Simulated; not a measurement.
Start from SiC in the wurtzite structure (space group P6_3mc, No. 186; a = 3.092 Å, c = 5.074 Å).

All numbers come from PBE (PAW, scalar-relativistic without spin-orbit coupling).

Base values:

Valence-band top at Γ: 0.00, 0.00, -0.11 eV
Electron mass: 0.27 mₑ along c, 0.44 mₑ across (at K)
Smallest direct gap: 3.94 eV

Perturbation: the cell is scaled by 1.0300 in all directions, atoms relaxed at fixed cell.

### Question
Predict the new energy relative to the base.

### Answer
The energy rises by 52 meV/atom.

### Question
Predict the new valence-band top at Γ.

### Answer
The valence-band top at Γ (three highest levels, from the VBM) becomes 0.00, 0.00, -0.10 eV (base: 0.00, 0.00, -0.11 eV).

### Question
Predict the new electron mass.

### Answer
The electron mass changes from 0.27 mₑ along c, 0.44 mₑ across (at K) to 0.28 mₑ along c, 0.46 mₑ across (at K).

### Question
What happens to the smallest direct gap?

### Answer
The smallest direct gap decreases by 0.17 eV, from 3.94 eV to 3.77 eV.

### Question
The fundamental gap is indirect, from Γ to K. Predict its mean deformation potential ΔEg/Δln V over this expansion.

### Answer
The mean deformation potential ΔEg/Δln V of the indirect gap (Γ to K) is +1.7 eV: this gap widens from 2.31 eV to 2.46 eV, while the smallest direct gap shrinks.

The base cell is relaxed; only the expanded cell carries an imposed strain. Masses are band curvatures over ±0.01 Å⁻¹ around the edge. Stability against distortions was not tested.
